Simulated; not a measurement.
The structure below was relaxed with PBEsol (PAW; 420 eV plane waves; spin-orbit coupling left out).

```
CELL_PARAMETERS angstrom
      6.46616     0.00000     0.00000
      0.00000     6.46616     0.00000
      0.00000     0.00000     2.58109
ATOMIC_POSITIONS crystal
  C  0.50000 0.50000 0.50000
  C  0.00000 0.00000 0.00000
  S  0.85152 0.85152 0.50000
  S  0.35152 0.64848 0.00000
  S  0.64848 0.35152 0.00000
  S  0.14848 0.14848 0.50000
```

Task: Find the space group and the Wyckoff positions.

Result: Space group P4₂/mnm (No. 136); a = b = 6.4662 Å, c = 2.5811 Å, α = β = γ = 90.00°

```csv
atom,site,symmetry,x,y,z
C,2a,m.mm,0.0000,0.0000,0.0000
S,4g,m.2m,0.1485,0.1485,0.5000
```

Task: Describe the coordination.

Result: The crystal has 6 atoms in its conventional cell. Conventional cell: a = 6.466 Å, b = 6.466 Å, c = 2.581 Å, α = 90.00°, β = 90.00°, γ = 90.00°. C is coordinated by 4 S at 1.873 Å (square planar). S is surrounded by 2 C at 1.873 Å and 2 S at 2.581 Å and 1 S at 2.716 Å. (Neighbours: up to the widest gap in distance over summed covalent radii, below 1.35, at either atom.)

Swap products start from the parent's structure and symmetry; they can be hypothetical, and stability was not tested.
